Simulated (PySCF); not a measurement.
PySCF 2.14.0, MP2 (frozen core)/cc-pvdz: CO[SiH2]/C=C(\C)Cl, 16 atoms. The geometry is a generated start, not checked to be a minimum at this level.

task: mp2
basis: cc-pvdz
two-electron scheme: exact four-centre integrals
frozen core: true
mf.init_guess: minao (default)
mf.DIIS: CDIIS (default)
mf.diis_space: 8 (default)
mf.conv_tol: 1e-09 (default)
basis functions (reference run): 151

On 4 threads, 1 BLAS thread. Build: conda-forge: OpenMP (GNU), OpenBLAS with its own threads, libcint, Libxc. Single runs; times are not shown.

Values of mol.max_memory tried: 8000 MB, 4000 MB, 2000 MB, 1000 MB, 500 MB, 300 MB, 200 MB.

### Question
What happens as the memory setting falls?

### Answer
It runs down to 200 MB, the lowest tried, with the same result. At 8000 MB: SCF integrals in memory, transformation in memory. From 500 MB down: direct SCF, transformation through a file.

```tsv
mol.max_memory	path	peak memory
8000 MB	SCF integrals in memory, transformation in memory	0.86 GiB
4000 MB	SCF integrals in memory, transformation in memory	0.86 GiB
2000 MB	SCF integrals in memory, transformation in memory	0.86 GiB
1000 MB	SCF integrals in memory, transformation in memory	0.86 GiB
500 MB	direct SCF, transformation through a file	0.64 GiB
300 MB	direct SCF, transformation through a file	0.64 GiB
200 MB	direct SCF, transformation through a file	0.64 GiB
```

Peak memory is the kernel's count for the largest process, libraries included and scratch files not. The peak passes the setting at 500 MB, 300 MB, 200 MB: it is no hard cap. MP2's transformation through a file may take 2000 MB even at lower settings.
